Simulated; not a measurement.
The reference is WSi2 (space group I4/mmm, No. 139).

```xyz
3
Lattice="-1.6061 1.6061 3.9029 1.6061 -1.6061 3.9029 1.6061 1.6061 -3.9029" Properties=species:S:1:pos:R:3 pbc="T T T"
W      0.0000     0.0000     0.0000
Si     0.0000     0.0000     2.6139
Si     0.0000     0.0000     5.1919
```

Calculations: Kohn–Sham DFT with the r2SCAN functional, run with PAW and 500 eV plane waves, without spin-orbit coupling, earlier PAW set.

One change was made to it. Results:

The shortest interatomic distance drops by 0.078 Å to 2.500 Å; the c/a ratio goes up by 0.198 to 2.628.

Task: Name the change that was made.
(A) Si → Os
(B) Si → Ge
(C) Si → Co
(D) Si → C

Result: C, Si → Co. For comparison, the shortest interatomic distance in the other runs: Si → Ge gives 2.655 Å; Si → C gives 1.432 Å; Si → Os gives 2.655 Å.

The magnetic state is the one reached from the starting moments; the real material's order can differ, and small cells can't hold many antiferromagnetic ones. Whether these cells are dynamically stable was not tested. As relaxed here, Co2W, WC2 and Os2W are hypothetical phases, not in the database extracts checked. Spin-polarised in the final run: Co2W; the other runs are not. WC2 changed shape or symmetry markedly on relaxing and may have left the parent's structure type.
